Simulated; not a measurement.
Cell of (GaP)6/(AlAs)6 wurtzite (0001) superlattice on GaP (GaP and AlAs held in this type, which need not be the stable form), relaxed at this level with a, b, angles of the cell held:

```yaml
crystal:
  lattice:
    - [3.88160, 0.00000, 0.00000]
    - [-1.94080, 3.36156, 0.00000]
    - [0.00000, 0.00000, 39.49537]
  atoms:
    - { symbol: Ga, position: [0.33333, 0.66667, 0.00003] }
    - { symbol: P, position: [0.33333, 0.66667, 0.06041] }
    - { symbol: Ga, position: [0.66667, 0.33333, 0.08075] }
    - { symbol: P, position: [0.66667, 0.33333, 0.14136] }
    - { symbol: Ga, position: [0.33333, 0.66667, 0.16173] }
    - { symbol: P, position: [0.33333, 0.66667, 0.22233] }
    - { symbol: Ga, position: [0.66667, 0.33333, 0.24269] }
    - { symbol: P, position: [0.66667, 0.33333, 0.30329] }
    - { symbol: Ga, position: [0.33333, 0.66667, 0.32366] }
    - { symbol: P, position: [0.33333, 0.66667, 0.38426] }
    - { symbol: Ga, position: [0.66667, 0.33333, 0.40467] }
    - { symbol: P, position: [0.66667, 0.33333, 0.46533] }
    - { symbol: Al, position: [0.33333, 0.66667, 0.48536] }
    - { symbol: As, position: [0.33333, 0.66667, 0.54809] }
    - { symbol: Al, position: [0.66667, 0.33333, 0.57118] }
    - { symbol: As, position: [0.66667, 0.33333, 0.63380] }
    - { symbol: Al, position: [0.33333, 0.66667, 0.65689] }
    - { symbol: As, position: [0.33333, 0.66667, 0.71951] }
    - { symbol: Al, position: [0.66667, 0.33333, 0.74260] }
    - { symbol: As, position: [0.66667, 0.33333, 0.80522] }
    - { symbol: Al, position: [0.33333, 0.66667, 0.82830] }
    - { symbol: As, position: [0.33333, 0.66667, 0.89092] }
    - { symbol: Al, position: [0.66667, 0.33333, 0.91398] }
    - { symbol: As, position: [0.66667, 0.33333, 0.97668] }
```

These are PBE (plane waves to 420 eV, PAW) values and carry that method's errors. Scalar-relativistic, without spin–orbit coupling. Its k-point mesh 9×9×1, Fermi–Dirac width 0.01 eV.

### Question
Give the plane-averaged electrostatic potential energy of an electron along the normal (the smooth PAW potential), about its mean over the cell.

### Answer
(z (Å), V (eV)): (0.000, -2.57); (0.293, -0.81); (0.731, 2.52); (1.024, 4.62); (1.317, 4.93); (1.609, 3.33); (2.048, -3.11); (2.340, -6.59); (2.633, -7.73); (2.926, -5.61); (3.364, -1.81); (3.657, 0.15); (3.950, 2.69); (4.242, 4.68); (4.681, 4.30); (4.973, 1.19); (5.266, -3.42); (5.559, -6.78); (5.997, -6.82); (6.290, -3.87); (6.583, -1.69); (6.875, 0.30); (7.314, 4.03); (7.607, 4.98); (7.899, 4.16); (8.338, -1.49); (8.630, -5.55); (8.923, -7.73); (9.216, -6.66); (9.654, -2.51); (9.947, -0.62); (10.240, 1.70); (10.532, 4.15); (10.971, 4.73); (11.263, 2.61); (11.556, -1.83); (11.849, -5.78); (12.287, -7.54); (12.580, -4.98); (12.873, -2.38); (13.165, -0.49); (13.604, 3.20); (13.897, 4.82); (14.189, 4.66); (14.482, 2.35); (14.920, -4.29); (15.213, -7.25); (15.506, -7.44); (15.944, -3.35); (16.237, -1.34); (16.530, 0.74); (16.822, 3.35); (17.261, 4.93); (17.553, 3.70); (17.846, -0.12); (18.139, -4.62); (18.577, -7.64); (18.870, -5.33); (19.163, -2.08); (19.455, -0.49); (19.894, 2.18); (20.187, 4.33); (20.479, 5.00); (20.772, 3.77); (21.210, 1.18); (21.503, 0.93); (21.796, -0.81); (22.088, -3.11); (22.527, -1.79); (22.820, -0.33); (23.112, 0.96); (23.405, 3.26); (23.843, 5.01); (24.136, 3.94); (24.429, 1.73); (24.867, 0.97); (25.160, -0.62); (25.453, -3.02); (25.745, -2.90); (26.184, -0.41); (26.477, 0.83); (26.769, 3.09); (27.062, 4.76); (27.500, 4.09); (27.793, 1.84); (28.086, 1.09); (28.378, 0.56); (28.817, -2.91); (29.110, -3.01); (29.402, -1.13); (29.695, 0.03); (30.134, 2.92); (30.426, 4.70); (30.719, 4.89); (31.011, 3.08); (31.450, 1.10); (31.743, 0.65); (32.035, -1.60); (32.474, -3.10); (32.767, -1.25); (33.059, -0.05); (33.352, 1.55); (33.790, 4.62); (34.083, 4.93); (34.376, 3.25); (34.668, 1.37); (35.107, 0.73); (35.400, -1.41); (35.692, -3.32); (35.985, -2.37); (36.424, -0.11); (36.716, 1.41); (37.009, 3.73); (37.301, 4.94); (37.740, 3.42); (38.033, 1.45); (38.325, 1.11); (38.618, 0.16); (39.057, -3.74); (39.349, -3.55)
